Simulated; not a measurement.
Consider a (001) superlattice of 2 unit cells of SrTiO3 and 6 of BaTiO3 (both in the cubic perovskite type), in-plane lattice that of SrTiO3; the cell holds Sr2O24Ti8Ba6 (BaTiO3 held in this type, which need not be the stable form; untilted and non-polar, as the cell's symmetry holds it, where a distortion can lie lower).

The numbers are results of PBE (plane waves to 420 eV, PAW), not measurements. Spin–orbit coupling is left out; the runs are not spin-polarised; PBE gaps are too small against experiment. Its k-point mesh 6×6×1, Fermi–Dirac width 0.01 eV.

Q: Predict its period and gap.

A: 
- period: 32.37 Å
- in-plane lattice vector: 3.936 Å
- strain of bulk BaTiO3 held on this lattice, in plane and along the normal: -2.06 %, then +1.61 %
- PBE gap of the superlattice over the mesh and listed points off it: 1.77 eV
